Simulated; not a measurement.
```
Mg4Ti3N3O4
1.0
    3.00776     0.00000    -0.00014
    0.00000     3.00781     0.02476
   -1.50536    -0.25006    31.04634
Mg O N Ti
8 8 6 6
Direct
  0.06023   0.94069   0.12113
  0.52620   0.44040   0.05324
  0.12892   0.94061   0.25823
  0.59461   0.44070   0.18975
  0.19753   0.94040   0.39523
  0.66323   0.44045   0.32673
  0.26621   0.94024   0.53238
  0.73183   0.44052   0.46372
  0.56058   0.44061   0.12184
  0.02593   0.94080   0.05271
  0.62920   0.44048   0.25879
  0.09487   0.94054   0.19027
  0.69781   0.44036   0.39578
  0.16351   0.94043   0.32728
  0.76644   0.44032   0.53282
  0.23212   0.94021   0.46429
  0.83585   0.44012   0.67143
  0.30118   0.94023   0.60220
  0.90399   0.44002   0.80746
  0.37048   0.94007   0.74057
  0.97376   0.44000   0.94667
  0.43885   0.93998   0.87702
  0.33591   0.94012   0.67154
  0.80297   0.44022   0.60577
  0.40485   0.94002   0.80916
  0.86954   0.44010   0.73868
  0.47084   0.93996   0.94084
  0.93829   0.43999   0.87589
```

The first 16 atoms are the substrate (MgO-rs), the rest the film (TiN-rs).

Computed with PBE (plane waves to 420 eV, PAW). No spin–orbit coupling; the runs are not spin-polarised; PBE gaps are too small against experiment. Its k-point mesh 10×10×1, Fermi–Dirac width 0.05 eV.

Task: Describe the bonding at the interfaces and give the barriers.

Result: A periodic stack without vacuum, rock-salt TiN (0 0 1) on rock-salt MgO (0 0 1) (film strained to the substrate, faces as cut): substrate slab Mg8O8, film N6Ti6, surface cells [[1, 0], [1, 1]] and [[1, 0], [1, 1]], film strained by +0.2 and +0.2 %, faces MgO/MgO and NTi/NTi as cut (like faces can put a slab off its formula). The two interfaces differ. At the 2.15 Å gap Mg faces N and O faces Ti, and all the contacts listed below are there. At the 3.29 Å gap the ions sit near bridge positions instead of facing their counter-ions, and no contacts form: this is an artefact of how the periodic stack closes, not the favoured bonded contact. The barriers at the middle of the MgO layer therefore belong to this uneven stack, not to the bonded interface alone.
| Item | Result |
|---|---|
| interface area | 9.0 Å² |
| period | 31.05 Å |
| gaps between the outermost planes at the two interfaces | 2.15 and 3.29 Å |
| Mg–Ti contacts across the interfaces within 1.22 times the sum of covalent radii | 4, mean 3.12 Å |
| Mg–N contacts across the interfaces within 1.22 times the sum of covalent radii | 1, mean 2.17 Å |
| O–Ti contacts across the interfaces within 1.22 times the sum of covalent radii | 1, mean 2.26 Å |
| hole barrier (PBE, at the middle of a substrate layer that carries a field) | 2.96 eV |
| electron barrier (PBE, at the middle of a substrate layer that carries a field) | 1.51 eV |
| slope of the mean potential energy in the substrate | -4.8 MV/cm × e |
